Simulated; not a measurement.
We look at the formation energy of ZnGa3As3Se (Pmm2) from the elements. Reaction: Se (P3₁21) + Zn (hcp) + 3 Ga (Cmce) + 3 As (R-3m) → ZnGa3As3Se (Pmm2). A negative value means that the right-hand side lies lower. The value is per atom of the solid.

ZnGa3As3Se (Pmm2), 8 atoms in the cell; this is a structure built by hand that this text hasn't matched to a measured one, k-point mesh 8×6×4 on the run's own vectors.
```yaml
crystal:
  lattice:
    - [-4.00545, 0.00000, 0.00000]
    - [0.00000, 0.00000, -5.66816]
    - [0.00000, -8.05309, 0.00000]
  atoms:
    - { symbol: Zn, position: [0.00000, 0.99687, 0.00000] }
    - { symbol: Se, position: [0.50000, 0.25856, 0.00000] }
    - { symbol: Ga, position: [0.50000, 0.50684, 0.25905] }
    - { symbol: As, position: [0.00000, 0.75205, 0.24643] }
    - { symbol: Ga, position: [0.00000, 0.98749, 0.50000] }
    - { symbol: As, position: [0.50000, 0.23929, 0.50000] }
    - { symbol: Ga, position: [0.50000, 0.50684, 0.74095] }
    - { symbol: As, position: [0.00000, 0.75205, 0.75357] }
```

Se (P3₁21), 3 atoms in the cell, k-point mesh 12×12×8 on the run's own vectors. Conventional cell: a = 4.066 Å, b = 4.066 Å, c = 5.131 Å, α = 90.00°, β = 90.00°, γ = 120.00°.

Zn (hcp, P6₃/mmc), 2 atoms in the cell, k-point mesh 30×30×12 on the run's own vectors. Conventional cell: a = 2.6183 Å, b = 2.6183 Å, c = 4.8027 Å, α = 90.00°, β = 90.00°, γ = 120.00°.

Ga (Cmce), 4 atoms in the cell, k-point mesh 16×16×14 on the run's own vectors. Conventional cell: a = 4.5119 Å, b = 7.6295 Å, c = 4.5072 Å, α = β = γ = 90.00°.

As (R-3m), 2 atoms in the cell, k-point mesh 12×12×12 on the run's own vectors. Conventional cell: a = 3.784 Å, b = 3.784 Å, c = 10.104 Å, α = 90.00°, β = 90.00°, γ = 120.00°.

Computed with an electronic-structure code (plane waves, PAW), the program's default PAW set, cutoff 420 eV, 500 eV for r2SCAN. The structures are at rest with PBE+D3(BJ); other levels are single points on them. HSE06 runs on coarser k-point meshes, mended by the PBE difference between the two meshes. Some cells are metallic or hold partly filled levels, where a hybrid on a coarse mesh is less sure. Neutral cells; Fermi-Dirac smearing of at most 0.10 eV in the solids, energies taken to zero width. The lattices are those relaxed with PBE+D3(BJ), so at other levels the solids can be strained, which adds to the spread. A dispersion term (D3(BJ), or D4 for r2SCAN) was computed beside these levels and is taken off wherever the name lacks it. The PAW files were made for PBE and serve at the other functionals too. Space groups of crystals are read within 0.01 Å. Static lattices, no vibrational contributions. No structure search was made; lower ones may exist.

Question: Predict the value from r2SCAN+D4.

Answer: -0.52 eV/atom, for Se (P3₁21) + Zn (hcp) + 3 Ga (Cmce) + 3 As (R-3m) → ZnGa3As3Se (Pmm2).

Question: What do the other levels give, and how wide is the spread?

Answer: 
| Method | value (eV/atom) | less r2SCAN+D4 |
|---|---|---|
| PBE | -0.42 | 0.10 |
| PBE+D3(BJ) | -0.37 | 0.15 |
| HSE06 | -0.55 | -0.03 |

The levels shown span 0.18 eV/atom, from HSE06 (-0.55) to PBE+D3(BJ) (-0.37).

The program is an electronic-structure code.
